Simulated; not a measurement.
# Step by step: reaction energy

We look at the reaction energy. Reaction: LaO (gas) → La (P6₃/mmc) + O (atom). The sign is products less reactants.

An isolated O atom (triplet) in a box of 11 × 11 × 12 Å.

An isolated LaO molecule (doublet) in a box of 11 × 11 × 14 Å.

The program with PAW potentials; structures come from PBE relaxations, nuclei static, no net charge. The program runs with its default PAW set. Other levels take these structures. The lattices are those relaxed with PBE, so at other levels the solids can be strained, which adds to the spread. The r2SCAN runs included a D4 dispersion term, which is taken off here; the PBEsol runs had none. The runs are scalar-relativistic, without spin-orbit coupling.

Total energies of the cells in eV, at zero smearing width. They compare only within one column; the weights balance every element.

```json
[
 {"cell": "La (P6₃/mmc)", "atoms": "4", "weight": "+1", "r2SCAN": "-25058.70874", "PBEsol": "-24645.00903"},
 {"cell": "O (atom)", "atoms": "1", "weight": "+4", "r2SCAN": "-563.14238", "PBEsol": "-554.89120"},
 {"cell": "LaO (gas)", "atoms": "2", "weight": "−4", "r2SCAN": "-6832.35541", "PBEsol": "-6720.86002"}
]
```

r2SCAN: (-25058.70874) + 4 × (-563.14238) − 4 × (-6832.35541) = 18.143 eV; dividing by 4 gives 4.54 eV.

PBEsol: (-24645.00903) + 4 × (-554.89120) − 4 × (-6720.86002) = 18.866 eV; dividing by 4 gives 4.72 eV.

What follows from the r2SCAN value: Per mole of the reaction as written, 4.536 eV × 96.485 = 437.7 kJ.
